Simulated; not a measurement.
A set of related cells and their density of states at the Fermi level.

Cell A: Al2Cu (Fm-3m), 3 atoms in the cell; this is a structure built by hand that this text hasn't matched to a measured one; spin state with r2SCAN: run without spin, k-point mesh 16×16×16 on the run's own vectors.
```
Al2Cu
1.0
    4.05533     0.00000     0.00000
    0.00000     4.05533     0.00000
   -2.02766    -2.02766     2.86728
Cu Al
1 2
Direct
  0.00000   0.00000   0.00000
  0.25000   0.75000   0.50000
  0.75000   0.25000   0.50000
```

Cell B: Al2Cu (I4/mcm), 6 atoms in the cell; spin state with r2SCAN: run without spin, k-point mesh 12×12×12 on the run's own vectors.
```yaml
crystal:
  lattice:
    - [0.00000, 0.00000, 4.79403]
    - [-3.00211, 3.00211, 2.39701]
    - [-3.00211, -3.00211, 2.39701]
  atoms:
    - { symbol: Al, position: [0.15914, 0.18172, 0.50000] }
    - { symbol: Al, position: [0.84086, 0.81828, 0.50000] }
    - { symbol: Al, position: [0.34086, 0.50000, 0.81828] }
    - { symbol: Al, position: [0.65914, 0.50000, 0.18172] }
    - { symbol: Cu, position: [0.75000, 0.00000, 0.00000] }
    - { symbol: Cu, position: [0.25000, 0.00000, 0.00000] }
```

Plane-wave PAW calculations with the program, its default PAW set, cutoff 500 eV. The structures are at rest with r2SCAN. Neutral cells; Fermi-Dirac smearing of at most 0.10 eV in the solids, energies taken to zero width. Cells are local rest points, mostly with their start's symmetry. A dispersion term ran beside these levels; it doesn't touch the electrons. Both spins, broadened by a Gaussian of 0.2 eV on the run's mesh.

### Question
What does r2SCAN give for the density of states at the Fermi level of each cell (states/eV per atom)?

### Answer
| system | r2SCAN |
|---|---|
| A | 0.26 |
| B | 0.32 |

With r2SCAN the value of B exceeds that of A by 0.06 states/eV per atom.
